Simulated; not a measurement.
This concerns the energy change from cell B to cell A (H + O put in, in a slab cell with four atoms a plane). Reaction: cell B + H2O (gas) → cell A + 1/2 H2 (gas). The sign is products less reactants.

Cell A: a slab of Ag (fcc, Fm-3m) cut along (111), 18 atoms, hexagonal cell of 5.87 Å (29.8 Å²), symmetry P3m1, 9.6 Å thick under 16 Å of vacuum, in-plane vectors held at the crystal's; planes from bottom to top: Ag4 × 4 | O | H, its two faces unlike (dipole correction applied); added, foreign or displaced atoms, above the top plane: OH bound through O to 3 Ag at 2.30 Å; spin state with PBE: run without spin, k-point mesh 9×9×1.
```
Ag16HO
1.0
    5.86595     0.00000     0.00000
    2.93298     5.08006     0.00000
    0.00000     0.00000    25.53711
Ag O H
16 1 1
Cartesian
 -0.00272  -0.00156   8.01323
  2.93570  -0.00156   8.01323
  1.46649   2.54318   8.01323
  4.39947   2.54004   8.03243
  1.46649   0.84669  10.38085
  4.39947   0.84002  10.40196
  2.92720   3.39005  10.40196
  5.87173   3.39005  10.40196
  5.87930   1.68566  12.75641
  2.91963   1.68566  12.75641
  7.33244   4.23340  12.82245
  4.39947   4.24881  12.75641
 -0.05122  -0.02956  15.16366
  2.98420  -0.02956  15.16366
  1.46649   2.59919  15.16366
  4.39947   2.54005  15.04046
  1.46649   0.84670  16.65583
  1.46649   0.84675  17.62704
```

Cell B: a slab of Ag (fcc, Fm-3m) cut along (111), 16 atoms, hexagonal cell of 5.87 Å (29.8 Å²), symmetry P-3m1, 7.1 Å thick under 16 Å of vacuum, in-plane vectors held at the crystal's; planes from bottom to top: Ag4 × 4; all atoms within 0.5 Å of the crystal's sites, so no reconstruction; spin state with PBE: run without spin, k-point mesh 9×9×1.
```yaml
crystal:
  lattice:
    - [5.86595, 0.00000, 0.00000]
    - [2.93298, 5.08006, 0.00000]
    - [0.00000, 0.00000, 23.18430]
  atoms:
    - { symbol: Ag, position: [0.00000, 0.00000, 0.34619] }
    - { symbol: Ag, position: [0.50000, 0.00000, 0.34619] }
    - { symbol: Ag, position: [0.00000, 0.50000, 0.34619] }
    - { symbol: Ag, position: [0.50000, 0.50000, 0.34619] }
    - { symbol: Ag, position: [0.16667, 0.16667, 0.44894] }
    - { symbol: Ag, position: [0.66667, 0.16667, 0.44894] }
    - { symbol: Ag, position: [0.16667, 0.66667, 0.44894] }
    - { symbol: Ag, position: [0.66667, 0.66667, 0.44894] }
    - { symbol: Ag, position: [0.83333, 0.33333, 0.55106] }
    - { symbol: Ag, position: [0.33333, 0.33333, 0.55106] }
    - { symbol: Ag, position: [0.83333, 0.83333, 0.55106] }
    - { symbol: Ag, position: [0.33333, 0.83333, 0.55106] }
    - { symbol: Ag, position: [0.00000, 0.00000, 0.65381] }
    - { symbol: Ag, position: [0.50000, 0.00000, 0.65381] }
    - { symbol: Ag, position: [0.00000, 0.50000, 0.65381] }
    - { symbol: Ag, position: [0.50000, 0.50000, 0.65381] }
```

Reference: an isolated H2 molecule (singlet) in a box of 11 × 11 × 13 Å.

Reference: an isolated H2O molecule (singlet) in a box of 11 × 13 × 13 Å.

Computed with an electronic-structure code (plane waves, PAW), the program's default PAW set, cutoff 420 eV, 500 eV for r2SCAN. The structures are at rest with PBE, within the held lattices; other levels are single points on them. Neutral cells; Fermi-Dirac smearing of at most 0.10 eV in the solids, energies taken to zero width. The lattices are those relaxed with PBE, so at other levels the solids can be strained, which adds to the spread. A dispersion term (D3(BJ), or D4 for r2SCAN) was computed beside these levels and is taken off wherever the name lacks it. No zero-point or thermal terms. No structure search was made; lower ones may exist. No correction for cell size. Cell A has symmetry P3m1 and got no random move, so less symmetric positions, which may lie lower, weren't tried.

Question: Predict the value from r2SCAN.

Answer: 0.36 eV, for cell B + H2O (gas) → cell A + 1/2 H2 (gas).

Question: List the value at the remaining levels and say how far they part.

Answer: 
```
Functional  value (eV)  less r2SCAN
----------  ----------  -----------
PBE               0.67         0.31
```

The levels span 0.31 eV, from r2SCAN (0.36) to PBE (0.67).

The program is an electronic-structure code.
